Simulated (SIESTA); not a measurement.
# Several settings converged on RuO₂ (Cmm2, 6 atoms in the cell)

```
RuO2
1.0
    4.50347     0.00000     0.00000
    0.00000     4.50347     0.00000
    0.00000     0.00000     3.11933
Ru O
2 4
Direct
  0.00000   0.00000   0.01603
  0.50000   0.50000   0.50000
  0.30600   0.30600   0.00000
  0.80600   0.19400   0.50000
  0.19400   0.80600   0.50000
  0.69400   0.69400   0.00000
```

Base method: GGA PBEsol, numerical atomic orbitals TZP, PseudoDojo PBEsol standard norm-conserving potentials (rewritten from UPF to PSML) in SIESTA.

Base settings: XC.functional = GGA; XC.authors = PBEsol; potentials = PseudoDojo PBEsol standard; PAO.BasisSize = TZP; PAO.EnergyShift = 0.01 Ry; MeshCutoff = 350 Ry; kgrid.MonkhorstPack = 4 4 5; OccupationFunction = MP; OccupationMPOrder = 0; ElectronicTemperature = 1160.45 K.

Core times come from one kind of shared machine, to one figure; runs under 30 s give none.

**The k-point mesh**

The second cell is the first with its lattice scaled by 0.98.

Only quantities that move along the ladder and can be compared are tabulated.

| kgrid.MonkhorstPack | free energy less the last step's (meV/atom) | energy of the compressed cell less the first (meV/atom) | pressure (GPa) | largest difference of a force vector from the last step's (eV/Å) | core time / last (rough) |
|---|---|---|---|---|---|
| 1 1 2 | -3.41 | -11.39 | -11.13 | 2.235 | 0.2 |
| 2 2 3 | 13.56 | 14.45 | -5.06 | 0.277 | 0.3 |
| 3 3 5 | 3.97 | 12.48 | -5.50 | 0.135 | 0.3 |
| 4 4 5 | 0.19 | 11.97 | -5.62 | 0.052 | 0.3 |
| 5 5 7 | 1.41 | 12.38 | -5.53 | 0.038 | 0.3 |
| 9 9 12 | 0.00 | 12.27 | -5.57 | 0.000 | 1 |

Coarsest kgrid.MonkhorstPack that holds the forces within 0.02 eV/Å: not settled: the last two steps still differ by 0.038 eV/Å, over half the tolerance, so the ladder does not show it.

Coarsest kgrid.MonkhorstPack that holds the pressure within 1 GPa of the last step, with all finer ones: 2 2 3, at about 0.3 of the last step's time; the step before is off by 5.6 GPa.

Coarsest kgrid.MonkhorstPack that holds the energy of the compressed cell less the first within 0.5 meV/atom of the last step, with all finer ones: 3 3 5, at about 0.3 of the last step's time; the step before is off by 2.2 meV/atom.

**The k-point mesh at a smearing width of 0.02 eV**

In this ladder: ElectronicTemperature = 232.09 K.

Only quantities that move along the ladder and can be compared are tabulated.

```csv
kgrid.MonkhorstPack,free energy less the last step's (meV/atom),pressure (GPa),largest difference of a force vector from the last step's (eV/Å),core time / last (rough)
3 3 4,4.94,-5.34,0.088,0.2
4 4 5,0.15,-5.66,0.069,0.2
6 6 8,0.81,-5.57,0.021,0.2
8 8 12,0.23,-5.60,0.014,0.4
12 12 17,0.00,-5.59,0.000,1
```

Coarsest kgrid.MonkhorstPack that holds the free energy within 1 meV/atom of the last step, with all finer ones: 4 4 5, at about 0.2 of the last step's time; the step before is off by 4.9 meV/atom.

Coarsest kgrid.MonkhorstPack that holds the pressure within 0.05 GPa of the last step, with all finer ones: 6 6 8, at about 0.2 of the last step's time; the step before is off by 0.07 GPa.

Coarsest kgrid.MonkhorstPack that holds the forces within 0.01 eV/Å: not settled: the last two steps still differ by 0.014 eV/Å, over half the tolerance, so the ladder does not show it.

**The k-point mesh at a smearing width of 0.3 eV**

In this ladder: ElectronicTemperature = 3481.36 K.

Only quantities that move along the ladder and can be compared are tabulated.

| kgrid.MonkhorstPack | free energy less the last step's (meV/atom) | pressure (GPa) | largest difference of a force vector from the last step's (eV/Å) | core time / last (rough) |
|---|---|---|---|---|
| 3 3 4 | 3.21 | -5.21 | 0.041 | 0.1 |
| 4 4 5 | 0.58 | -5.34 | 0.010 | 0.2 |
| 6 6 8 | -0.03 | -5.35 | 0.004 | 0.3 |
| 8 8 12 | 0.00 | -5.35 | 0.000 | 0.4 |
| 12 12 17 | 0.00 | -5.35 | 0.000 | 1 |

Coarsest kgrid.MonkhorstPack that holds the free energy within 2 meV/atom of the last step, with all finer ones: 4 4 5, at about 0.2 of the last step's time; the step before is off by 3.2 meV/atom.

Coarsest kgrid.MonkhorstPack that holds the pressure within 0.05 GPa of the last step, with all finer ones: 4 4 5, at about 0.2 of the last step's time; the step before is off by 0.14 GPa.

Coarsest kgrid.MonkhorstPack that holds the forces within 0.005 eV/Å of the last step, with all finer ones: 6 6 8, at about 0.3 of the last step's time; the step before is off by 0.010 eV/Å.

On the base run: the starting cell has typed, rounded lattice constants, without a prior relaxation at this level. Its lattice was rescaled by up to half a per cent. One atom was moved a little off its site on purpose. Spin polarisation is off. Values carry the incompleteness of an atom-centred basis. In the base run, with a pressure of about -6 GPa the cell is away from its equilibrium volume at this level. In the base run, forces exceed 1 eV/Å. Without a gap this mesh is coarse (it stands for a supercell whose shortest vector is 16 Å).
